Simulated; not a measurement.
A stack in vacuum: Ir-slab (1×1) on Ru-slab (1×1), started at antiparallel, shifted by (1/3,2/3) (facing atoms over hollows or bridges; layers strained to one cell); the local minimum reached from a spacing of 2.3 Å, and another start can end elsewhere.

The numbers are results of PBE+D3(BJ) (plane waves to 420 eV, PAW), not measurements. Scalar-relativistic, without spin–orbit coupling; the runs are not spin-polarised. Its k-point mesh 18×18×1, Fermi–Dirac width 0.05 eV. A dipole correction is on.

Predict its spacing and binding.


- gap between facing atomic planes = 2.19 Å
- step of the vacuum level across the stack (top less bottom) = +0.48 eV
- interaction energy of the frozen layers = -421.5 meV/Å²
- interaction energy without the D3 term at this geometry = -302.9 meV/Å²
- work functions of the lower and upper faces = 5.02 and 5.50 eV
